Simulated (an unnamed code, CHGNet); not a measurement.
1T (CdI2-type) MgCl2: properties by level of theory

| level (code) | lattice parameter a (Å) | lattice parameter c (Å) |
|---|---|---|
| CHGNet-r²SCAN (CHGNet) | ___ | 5.974 |
| PBE (unnamed code) | 3.675 | 6.790 |
| PBE-D4 (unnamed code) | 3.632 | ___ |

Question: Complete the blanks.

Answer: 
- CHGNet-r²SCAN (CHGNet), lattice parameter a (Å): 3.646
- PBE-D4 (unnamed code), lattice parameter c (Å): 5.921

Caveats: the cell comes from a level without a dispersion term, which matters for the spacing of layers, chains or molecules (PBE). The unnamed code's density-functional and Hartree–Fock values are scalar-relativistic unless marked +SOC, with PAW data made under PBE.

The computed numbers hold no vibrational or temperature effects.
